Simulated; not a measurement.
A one-dimensional CsI body, 8 atoms a period, off equilibrium:

```xyz
8
Lattice="15.0000 0.0000 0.0000 0.0000 15.0000 0.0000 0.0000 0.0000 7.4304" Properties=species:S:1:pos:R:3 pbc="T T T"
Cs     5.6424     5.6424     0.0000
I      5.6424     5.6424     3.7152
I      5.6424     9.3576     0.0000
Cs     5.6424     9.3576     3.7152
I      9.3576     5.6424     0.0000
Cs     9.3576     5.6424     3.7152
Cs     9.3576     9.3576     0.0000
I      9.3576     9.3576     3.7152
```

Computed with PBE (plane waves to 420 eV, PAW). Mesh 1×1×42. No spin polarisation. Isolated but for its images some 11 Å away. A hypothetical model. Values not marked SOC lack spin–orbit coupling. Fermi–Dirac width 0.02 eV.

Problem. What forces act on the atoms (eV/Å, in the order given)?

Solution. 
| atom | Fx | Fy | Fz |
|---|---|---|---|
| Cs1 | -0.060 | -0.060 | 0.000 |
| I2 | -0.094 | -0.094 | 0.000 |
| I3 | -0.094 | 0.094 | 0.000 |
| Cs4 | -0.060 | 0.060 | 0.000 |
| I5 | 0.094 | -0.094 | 0.000 |
| Cs6 | 0.060 | -0.060 | 0.000 |
| Cs7 | 0.060 | 0.060 | 0.000 |
| I8 | 0.094 | 0.094 | 0.000 |
